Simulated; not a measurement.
Results of G0W0@PBEsol+SOC (unnamed code hard PAW, contour deformation, complete-basis limit, spin–orbit shift from PBEsol) for quartz-high SiO2 (high-temperature phase).

Numerical settings: largest k mesh 6×6×4 (not extrapolated in the mesh).

Cell (measured lattice):

O₂Si has the hexagonal space group P6₂22 (No. 180), Pearson symbol hP9. Lattice parameters: a = b = 5.013 Å, c = 5.470 Å, α = β = 90.00°, γ = 120.00°. Si on 3c is surrounded by 4 O at 1.617 Å (tetrahedral). O on 6j is surrounded by 2 Si at 1.617 Å (bent). (Neighbours: up to the widest gap in distance over summed covalent radii, below 1.35, at either atom.)

Q: Estimate the band gap that the calculation returns.

A: 
- band gap: 8.90 eV

Note: symmetry holds this phase in the static calculation, where it need not be a minimum; spin–orbit coupling enters as the shift of the gap found with a semilocal functional; held by symmetry at 0 K, a high-temperature phase can be a saddle point; cell and atoms aren't relaxed at this level.

Computed values are for the static lattice.

It cost very roughly 9 core-hours of CPU time.
